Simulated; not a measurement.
Unnamed-code run on a sheet of TiS2 (3 atoms in the cell): self-consistent single point.

Method of the run: PBE (plane waves, PAW; the unnamed code).

```
TiS2
1.0
    3.39088     0.00000     0.00000
   -1.69544     2.93659     0.00000
    0.00000     0.00000    16.78371
Ti S
1 2
Direct
  0.00000   0.00000   0.50000
  0.33333   0.66667   0.58293
  0.66667   0.33333   0.41707
```

Reference input (self-consistent single point, DFT, PBE, plane waves, default PAW files): basis.ecutwfc = 30.9 Ry; kpoints.mp_grid.grid = 9 9 1; hamiltonian.xc = pbe; hamiltonian.pseudopotentials = {kind: paw} (the program's default PAW files); scf.occupations.method = cold; scf.occupations.width = 0.0073 Ry. This run's input differs from it in these lines:

Unnamed-code input:
```diff
@@ -18,3 +18,3 @@
 scf:
-  occupations: { method: cold, width: 0.0073 Ry }
+  occupations: { method: methfessel_paxton, width: 0.022 Ry }
 output:
```

Output, abridged:

```
SCF 1 converged in 8 iterations: F = -4307.668605 eV  dr2 = 2.93e-8
Stability not checked (fill_not_monotonic)
Free energy (F): -4307.668605 eV
Internal energy: -4307.672947 eV  (E = F + TS)
E sigma→0 (E₀):  -4307.669691 eV
Entropy (-TS):   0.004342 eV (1.447 meV/atom)
Fermi energy:    -1.094405 eV
--- Forces (eV/Å), atoms counted from 1 ---
  atom   1  Ti     0.00000000     0.00000000     0.00000000
  atom   2  S      0.00000000    -0.00000000     0.49068412
  atom   3  S     -0.00000000     0.00000000    -0.49068412
--- Stress (GPa, compression-positive) ---
        1.002457       0.000000      -0.000000
        0.000000       1.002457       0.000000
       -0.000000       0.000000       1.309555
  P = ⅓ Tr σ = 1.1048 GPa (11.048 kbar)
  The stress holds the Pulay correction. Without it, at fixed plane waves, as pw.x and ABINIT print it: P = 1.0944 GPa
```

The run converged in 8 iterations. Against the reference run the free energy is nearly the same (within 1 meV/atom) and the largest force goes from 0.475 to 0.491 eV/Å.

The starting cell was generated: these elements placed on a structure prototype, without a prior relaxation; it need not be a known phase or ordering of this composition. Its lattice was rescaled in the plane by a random factor within 2.5 % of one. Spin polarisation is off, so a magnetic state, if there is one, cannot be reached.
